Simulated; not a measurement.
## A computed series for MoSi2: response to strain

The parent structure is MoSi$_{2}$ (space group I4/mmm, No. 139; a = 3.2168 Å, c = 7.8746 Å; relaxed with 0.1 eV smearing). Axes: x, y, z lie along a, b, c of the conventional cell.

Strains are applied to the cell and any free atomic positions relax.

Calculations: plane-wave PAW DFT at the PBE level (unnamed code 420 eV), scalar-relativistic without spin-orbit coupling.

Notes on the quantities. pressure: mean of the normal stresses, compression positive; energy relative to the base: free energy F.

| variant | pressure | energy relative to the base | volume per atom |
|---|---|---|---|
| base | 0.0 GPa | 0 meV/atom | 13.58 Å³ |
| uniaxial strain ε_xx = −3.00 % | 6.5 GPa | +16 meV/atom | 13.17 Å³ |
| uniaxial strain ε_xx = −2.50 % | 5.3 GPa | +11 meV/atom | 13.24 Å³ |
| uniaxial strain ε_xx = −2.00 % | 4.2 GPa | +6.9 meV/atom | 13.31 Å³ |
| uniaxial strain ε_xx = −0.50 % | 1.0 GPa | +0.4 meV/atom | 13.51 Å³ |
| uniaxial strain ε_xx = +0.50 % | -1.0 GPa | +0.4 meV/atom | 13.65 Å³ |
| uniaxial strain ε_xx = +1.00 % | -1.9 GPa | (withheld) | 13.72 Å³ |
| uniaxial strain ε_xx = +1.50 % | -2.8 GPa | +3.6 meV/atom | 13.78 Å³ |
| uniaxial strain ε_xx = +2.00 % | (withheld) | +6.4 meV/atom | 13.85 Å³ |
| uniaxial strain ε_xx = +2.50 % | (withheld) | +9.9 meV/atom | 13.92 Å³ |

Some entries are withheld; estimate them.


- uniaxial strain ε_xx = +1.00 %, energy relative to the base: +1.6 meV/atom
- uniaxial strain ε_xx = +2.00 %, pressure: -3.7 GPa
- uniaxial strain ε_xx = +2.50 %, pressure: -4.5 GPa

No phonon test of stability was made. The final runs are not spin-polarised.
